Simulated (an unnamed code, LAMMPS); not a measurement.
## Si well of 13 atomic layers along [001] in random Si0.8Ge0.2, interfaces one step of a layer

Cell 16.58 × 16.58 × 54.90 Å, Si630Ge90, 720 atoms. Prepared with Tersoff's 1989 multicomponent potential (SiCGe.tersoff) (LAMMPS): minimisation. 

That structure was relaxed on for 2 steps in the same fixed cell with PBE, support functions at accuracy medium on the grid of 370 eV (unnamed code). Basis: localised support functions (accuracy medium) on a full density matrix. k-points: zone centre alone; occupations: Fermi-Dirac, 0.010 eV; spin polarisation not allowed. Spin-orbit coupling is left out.

**Question.** What do these few DFT steps change in the classical structure at fixed cell?

**Answer.** The energy falls by 0.2 meV an atom over 2 steps; atoms move by 0.008 Å root mean square, 0.02 Å at most. Forces of some 0.01 eV/Å remain, so this is a short relaxation and not the full DFT minimum. With the cell held fixed, it doesn't show how the two methods differ in lattice constant.
```json
[
 {"quantity": "4-fold atoms (%)", "classical minimum": "100.0", "after DFT steps": "100.0"},
 {"quantity": "spread of bond angles (°)", "classical minimum": "0.8", "after DFT steps": "0.9"}
]
```
